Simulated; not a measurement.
Response to strain in CaSe

Consider CaSe in the rock salt structure (space group Fm-3m, No. 225; a = 5.958 Å). Axes: x, y, z lie along the cube axes.

Strains are applied to the cell and any free atomic positions relax; under biaxial strain the out-of-plane vector relaxes too.

The values are results of PBE/PAW, no spin-orbit coupling, not measurements.

Notes on the quantities. in-plane stress: mean in-plane stress (compression positive).

| variant | out-of-plane strain | band gap | electron mass | in-plane stress | smallest direct gap |
|---|---|---|---|---|---|
| base | – | 2.08 eV | 1.4 mₑ along k, 0.29 mₑ across (at X) | – | 3.00 eV |
| biaxial strain −2.50 %, plane normal [111], relaxed out of plane | +1.79 % | 1.91 eV | 1.4 mₑ along k, 0.28 mₑ across (at X) | +2.5 GPa | 2.83 eV |
| biaxial strain −2.08 %, plane normal [111], relaxed out of plane | +1.49 % | 1.94 eV | 1.4 mₑ along k, 0.28 mₑ across (at X) | +2.1 GPa | 2.86 eV |
| biaxial strain −1.67 %, plane normal [111], relaxed out of plane | +1.20 % | 1.97 eV | 1.4 mₑ along k, 0.29 mₑ across (at X) | … | 2.89 eV |
| biaxial strain −1.25 %, plane normal [111], relaxed out of plane | +0.90 % | 2.00 eV | 1.4 mₑ along k, 0.29 mₑ across (at X) | +1.2 GPa | … |
| biaxial strain −0.42 %, plane normal [111], relaxed out of plane | +0.30 % | 2.06 eV | 1.4 mₑ along k, 0.29 mₑ across (at X) | +0.4 GPa | 2.97 eV |
| biaxial strain +0.42 %, plane normal [111], relaxed out of plane | -0.30 % | 2.07 eV | 1.4 mₑ along k, 0.29 mₑ across (at X) | -0.4 GPa | 2.98 eV |
| biaxial strain +1.25 %, plane normal [111], relaxed out of plane | -0.89 % | 2.04 eV | 1.4 mₑ along k, 0.30 mₑ across (at X) | -1.1 GPa | 2.96 eV |
| biaxial strain +2.08 %, plane normal [111], relaxed out of plane | -1.49 % | 2.01 eV | 1.4 mₑ along k, 0.30 mₑ across (at X) | -1.8 GPa | 2.93 eV |
| biaxial strain +2.50 %, plane normal [111], relaxed out of plane | -1.79 % | 1.99 eV | 1.4 mₑ along k, 0.30 mₑ across (at X) | -2.1 GPa | 2.88 eV |

Question: Complete the table.

Answer: 
- biaxial strain −1.67 %, plane normal [111], relaxed out of plane, in-plane stress: +1.6 GPa
- biaxial strain −1.25 %, plane normal [111], relaxed out of plane, smallest direct gap: 2.91 eV

Masses are band curvatures over ±0.01 Å⁻¹ around the edge. Along k means along the line from Γ to the band edge. Whether these cells are dynamically stable was not tested.
